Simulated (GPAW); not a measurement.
GPAW run on ZrC (Fm-3m, 2 atoms in the cell): zone-centre phonon calculation.

Method: PBE, GPAW PAW datasets PBE (gpaw-data 1.0.1) (plane waves; GPAW 25.7.0).

```
CELL_PARAMETERS angstrom
      0.00000     2.35705     2.35705
      2.35705     0.00000     2.35705
      2.35705     2.35705     0.00000
ATOMIC_POSITIONS crystal
  Zr 0.00000 0.00000 0.00000
  C  0.50000 0.50000 0.50000
```

Reference input (self-consistent single point, DFT PBE, plane waves, GPAW PAW datasets PBE (gpaw-data 1.0.1)): mode = pw; ecut = 900 eV; xc = PBE; kpts = 7 7 7; mesh shift (steps) = 0 0 0; occupations.name = fermi-dirac; occupations.width = 0.1 eV; nbands = -6; symmetry.symmorphic = false; symmetry.tolerance = 0.0005; maxiter = 100. This run's input differs from it in these lines:

```diff
@@ -2,2 +2,3 @@
 from ase.units import GPa
+from ase.vibrations import Vibrations
 from gpaw import GPAW
@@ -17,3 +18,4 @@
             nbands=-6,
-            symmetry={'symmorphic': False, 'tolerance': 0.0005},
+            convergence={'energy': 6e-05, 'density': 0.0004, 'eigenstates': 6e-09},
+            symmetry={'point_group': False},
             maxiter=100)
@@ -30 +32,6 @@
 
+vib = Vibrations(atoms, delta=0.02)
+vib.run()
+vib.summary()
+frequencies = vib.get_frequencies()
+
```

Output (repeated stretches shortened):

```
     iter     time        total  log10-change:
                         energy   eigst   dens
iter:   1 --:--:--   -20.199567
iter:   2 --:--:--   -19.618225   -1.07  -0.86
iter:   3 --:--:--   -18.385946   -0.74  -0.93
iter:   4 --:--:--   -18.392393   -1.75  -1.44
iter:   5 --:--:--   -18.405922   -1.97  -1.52
iter:   6 --:--:--   -18.404061   -2.94  -2.26
iter:   7 --:--:--   -18.407049   -3.55  -2.61
iter:   8 --:--:--   -18.400858   -2.82  -2.46
iter:   9 --:--:--   -18.400882   -4.31  -3.25
iter:  10 --:--:--   -18.400883c  -4.89  -3.19
iter:  11 --:--:--   -18.400876c  -6.02  -3.46c
iter:  12 --:--:--   -18.400873c  -5.80  -3.51c
iter:  13 --:--:--   -18.400876c  -6.28  -3.56c
iter:  14 --:--:--   -18.400879c  -5.56  -3.66c
iter:  15 --:--:--   -18.400877c  -6.17  -3.72c
iter:  16 --:--:--   -18.400877c  -7.15  -4.54c
iter:  17 --:--:--   -18.400877c  -7.76  -4.78c
iter:  18 --:--:--   -18.400877c  -8.06  -4.73c
iter:  19 --:--:--   -18.400877c  -9.37c -4.79c
Converged after 19 iterations.

Dipole moment: (0.000000, 0.000000, 0.000000) |e|*Ang

Energy contributions relative to reference atoms: (reference = -98921.199351)

Kinetic:        +12.382422
Potential:      -14.652084
External:        +0.000000
XC:             -16.477182
Entropy (-ST):   -0.011127
Local:           +0.351531
SIC:             +0.000000
--------------------------
Free energy:    -18.406440
Extrapolated:   -18.400877

Showing only first 2 kpts
 Kpt  Band  Eigenvalues  Occupancy
  0     6     11.29300    0.00014
  0     7     11.29300    0.00014
  0     8     11.44670    0.00003
  0     9     11.44670    0.00003

  1     6      9.76504    1.99320
  1     7      9.76504    1.99320
  1     8     12.04775    0.00000
  1     9     12.04775    0.00000

Fermi level: 10.33313

No gap
   [... lines left out ...]
Atomic positions and initial magnetic moments
Free energy:    -18.405118
Fermi level: 10.33304
No gap
Atomic positions and initial magnetic moments
Free energy:    -18.405118
Fermi level: 10.33305
No gap
Atomic positions and initial magnetic moments
Free energy:    -18.405118
   [... lines left out ...]

Fermi level: 10.33303

No gap
No difference between direct/indirect transitions

Forces in eV/Ang:
  0 Zr    0.00000   -0.00000    0.13314
  1 C     0.00000    0.00000   -0.13159

---------------------
  #    meV     cm^-1
---------------------
  0    1.1i      8.5i
  1    1.4      11.2
  2    1.6      13.2
  3   51.0     411.1
  4   51.0     411.2
  5   51.0     411.3
---------------------
Zero-point energy: 0.078 eV
```

The undisplaced crystal's SCF cycle converged in 19 iterations; each displaced structure then had its own. GPAW prints stress with tension positive. 

Summary of the result:
| Quantity | Result |
|---|---|
| Zone-centre frequencies (cm⁻¹; negative means imaginary) | -9, 11, 13, 411, 411, 411 |

The first three modes are the acoustic ones, rigid translations whose frequency at the zone centre is exactly zero. Their small values, the imaginary one included, are numerical noise and no sign of an instability. The three modes at 411 cm⁻¹ are the optical ones, degenerate by cubic symmetry.

The starting cell has typed, rounded lattice constants, without a prior relaxation at this level. Its lattice was rescaled by up to half a per cent.

Cost on one core of a shared machine: roughly 10 min.
